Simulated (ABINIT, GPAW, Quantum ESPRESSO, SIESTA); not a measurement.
## BaHfO₃ (Pm-3m, 5 atoms in the cell) computed with different codes at matched settings

Self-consistent single point.

```
BaHfO3
1.0
    4.17000     0.00000     0.00000
    0.00000     4.17000     0.00000
    0.00000     0.00000     4.17000
Ba Hf O
1 1 3
Direct
  0.00000   0.00000   0.00000
  0.50000   0.50000   0.50000
  0.50000   0.00000   0.50000
  0.00000   0.50000   0.50000
  0.50000   0.50000   0.00000
```

Shared settings, as Quantum ESPRESSO writes them: occupations = smearing; smearing = fermi-dirac; degauss = 0.000734986 Ry; K_POINTS = automatic 8 8 8 0 0 0. Potentials and cutoffs stand in the table.

```json
[
 {"code": "Quantum ESPRESSO", "model": "PBE+U, GBRV 1.5 ultrasoft (PBE) pseudopotentials", "pressure (GPa)": "5.75", "gap on the mesh (eV)": "4.197", "cutoff": "40 Ry"},
 {"code": "GPAW", "model": "PBE+U, GPAW PAW datasets PBE (gpaw-data 1.0.1)", "pressure (GPa)": "–", "gap on the mesh (eV)": "4.249", "cutoff": "950 eV"},
 {"code": "SIESTA", "model": "GGA PBE+U, numerical atomic orbitals DZP, PseudoDojo PBE standard norm-conserving potentials (rewritten from UPF to PSML)", "pressure (GPa)": "6.20", "gap on the mesh (eV)": "4.124", "cutoff": "grid 350 Ry"},
 {"code": "ABINIT", "model": "PBE+U, PAW (JTH v2.0 PBE PAW)", "pressure (GPa)": "6.20", "gap on the mesh (eV)": "3.976", "cutoff": "653 eV"}
]
```

Hubbard term: ortho-atomic; U Hf-5d 3 eV.

A dash marks a value that a program does not give, or that is left out as unsure.

Gaps are read on the mesh.

On Quantum ESPRESSO's run: spin-orbit coupling is off. Spin polarisation is off. The U value is a test value, and it acts on a formally empty shell (Hf⁴⁺, 5d⁰).

The spread over the programs that give each value: pressure within 0.45 GPa; gap on the mesh within 0.273 eV.

SIESTA uses small atom-centred bases, whose incompleteness enters pressures, forces and empty levels differently from a plane-wave cutoff. The pressure of GPAW is left out: its cutoff lies under the one at which its stress was checked. The same U acts on different projectors in each program, which moves gaps, moments and pressures. In the gap, ABINIT (by 0.221) lies more than 0.12 eV from the median of the plane-wave programs.

The starting cell has typed, rounded lattice constants, without a prior relaxation at this level.

Left out of this page: unnamed code (on a method kept out of this collection).
